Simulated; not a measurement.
Checking a run of the unnamed code on Ag2CoSiTe4 (I-4, 8 atoms in the cell). The aim is a self-consistent single point with DFT, PBE, plane waves, default PAW files.

This input was run:

Unnamed-code input:
```yaml
# CoSi(AgTe2)2
crystal:
  lattice:
    - [-3.12472800, 3.12472800, 6.25924500]
    - [3.12472800, -3.12472800, 6.25924500]
    - [3.12472800, 3.12472800, -6.25924500]
  atoms:
    - { symbol: Ag, position_ang: [0.00000000, 0.00000000, 0.00000000] }
    - { symbol: Ag, position_ang: [0.00000000, 3.12472800, 3.12962250] }
    - { symbol: Co, position_ang: [3.12472800, 0.00000000, 3.12962250], spin: 3.0 }
    - { symbol: Si, position_ang: [0.00000000, 0.00000000, 6.25924500] }
    - { symbol: Te, position_ang: [1.59986074, 1.60611019, 4.65687828] }
    - { symbol: Te, position_ang: [1.52486726, 1.51861781, -1.60236672] }
    - { symbol: Te, position_ang: [1.60611019, -1.59986074, 7.86161172] }
    - { symbol: Te, position_ang: [1.51861781, 4.72458874, 1.60236672] }
basis:
  ecutwfc: 420.0 eV
  ecutrho_ratio: 2
kpoints:
  mp_grid: { grid: [3, 3, 3] }
hamiltonian:
  xc: pbe
  pseudopotentials: { kind: paw }
magnetization:
  spin_polarized: true
scf:
  occupations: { method: gaussian, width: 0.1 eV }
output:
  forces: true
  eigenvalues: true
  stress: true
```

Output, abridged:

```
WARN basis.ecutrho_ratio = 2 (ecutrho = 840 eV) is below the records' recommended cutoff
settings of this run that can trade accuracy for cost: basis.ecutrho_ratio < 4. Do not mix this run's numbers with those of runs without the same settings …
WARN dft: RAYON_NUM_THREADS=1 ignored (pool sized by the plan → 1); use --threads N
Pseudopotentials: kind: paw
Pseudopotential: Ag, paw, valence charge 19
Pseudopotential: Co, paw, valence charge 17
Pseudopotential: Si, paw, valence charge 4
Pseudopotential: Te, paw, valence charge 16
Crystal: 8 atoms, lattice volume = 244.459 Å³
Basis set: ecut = 420 eV, 4797 PW (Γ), exchange–correlation on 96×96×96 points (8 copies of the dense FFT grid, shifted against one another)
Bands: 76, of which v1, the nominal top of the filled ones, is band 62 counted from 1 (61 counted from 0)
Symmetry: 4 space group operations
Space group: I-4 (ITA 82), of the structure as read, at distance tolerance 6.3e-5 Å
Magnetic group: BNS 82.39 (UNI 699), of the structure as read, at distance tolerance 6.3e-5 Å
k-points: 6 of 27 (time reversal used)
Initial density: superposition of atomic densities (chi_scale 0.1, normalization cell)
Starting moments: Σ|m| = 3 μB on 1 of 8 sites
Initial wavefunctions: pseudopotential atomic-orbital guess
Eigensolver: davidson
Functional: x = pbe(κ = 0.804, μ = 0.2195149727645171), c = pbe(β = 0.06672455060314922)
SCF iter   1: F=—  HF=-48861.665044 eV  |F-HF|=—  |Δ(HF+E_count)|=         —  Δρ=3.85e-2 (↑1.86e-2 ↓3.85e-2)  dr2=5.41e0  dr2_m=1.05e0  M=2.552 μB ∫|m|=2.663 μB  β_m=0.30  ethr=3.10e-3  ⟨swp⟩=6.5  Hψ=3448  notcnv=0  defer=11
Mixer restart at iter 1: flushing history
all-band conjugate gradients solve this SCF's bands
preconditioner: auto → Kerker (q_TF=auto, 2.433 Å⁻¹)
   [... lines left out ...]
SCF iter  15: F=—  HF=-48862.213493 eV  |F-HF|=—  |Δ(HF+E_count)|=   1.58e-8  Δρ=5.99e-7 (↑5.42e-7 ↓5.99e-7)  dr2=6.06e-9  dr2_m=4.23e-11  M=2.813 μB ∫|m|=2.900 μB  β_m=0.86  ethr=1.36e-10  ⟨swp⟩=2.0  Hψ=1652  notcnv=0  defer=105
SCF iter  16: F=-48862.213493 eV  HF=-48862.213493 eV  |F-HF|=9.12e-9  |Δ(HF+E_count)|=   3.93e-9  Δρ=1.90e-6 (↑3.51e-7 ↓1.90e-6)  dr2=1.18e-8  dr2_m=1.49e-9  M=2.813 μB ∫|m|=2.900 μB  ethr=4.92e-12  ⟨swp⟩=9.4  Hψ=3868  notcnv=0
SCF 1 converged in 16 iterations: F = -48862.213493 eV  dr2 = 1.18e-8
Magnetization: 2.8128 μB (62.9064 up, 60.0936 down)
Absolute magnetization: 2.9012 μB (∫|ρ↑−ρ↓|, with the PAW one-centre terms)
Spin contamination: 0.0681 ħ² per cell (⟨S²⟩ above its minimum at these occupations)
Per-site moments (μB) at R_I (Å): [(0.03169704151273323, 1.1067767289951123), (0.036536640345545664, 1.1067202540282666), (2.1222482579608313, 1.1097185615279068), (0.012483810084463942, 1.1451406723704876), (0.05642302778093622, [...]
Free energy (F): -48862.213493 eV
Internal energy: -48862.202790 eV  (E = F + TS)
E sigma→0 (E₀):  -48862.208141 eV
Entropy (-TS):   -0.010703 eV (-1.338 meV/atom)
Fermi energy:    7.799177 eV
--- Forces (eV/Å), atoms counted from 1 ---
   [... lines left out ...]
  P = ⅓ Tr σ = -0.9358 GPa (-9.358 kbar)
  The stress holds the Pulay correction, which leaves out the density cutoff's part. Without it, at fixed plane waves, as pw.x and ABINIT print it …
settings of this run that can trade accuracy for cost: basis.ecutrho_ratio < 4. Do not mix this run's numbers with those of runs without the same settings …
```

Question: Can these results be used? Check the input.

Answer: The results are close to the sound ones and would serve for rough work. The doubtful point is a density cutoff or grid that is too coarse. The charge density holds wave vectors up to twice those of the orbitals (four times the energy cutoff), and augmentation charges need more still. The run converged in 16 iterations without an error; against the sound input the free energy falls by 1.8 meV/atom, the pressure hardly changes (-1.01 to -0.94 GPa), the largest force stays at 1.556 eV/Å and the size of the net moment stays at 0.35 μB/atom. The full log also holds (shortened here): “WARN basis.ecutrho_ratio = 2 (ecutrho = 840 eV) is below the records' recommended cutoff”. At a fixed set of plane waves, without the program's Pulay estimate, the pressure is -0.97 GPa against -1.05 GPa.

The sound input it was made from differs as follows (other fixes are possible):
```diff
-  ecutrho_ratio: 2
```

With that input, the run converged in 16 iterations: free energy E − TS (on the zero of these files) -48862.1989 eV; Fermi level (on the code's own zero) 7.80 eV; pressure -1.01 GPa; largest force (vector length) 1.556 eV/Å; size of the cell's spin moment 2.81 μB (DFT, PBE, plane waves, default PAW files).

On the sound input: the starting cell was generated: these elements placed on a structure prototype, without a prior relaxation; it need not be a known phase or ordering of this composition. Spin-orbit coupling is off. With one magnetic atom in the cell only a parallel order is possible. Forces in this geometry exceed 1 eV/Å. The unnamed code's pressure includes its estimate of the finite-basis (Pulay) stress. Without a gap this mesh is coarse (it stands for a supercell whose shortest vector is 19 Å).
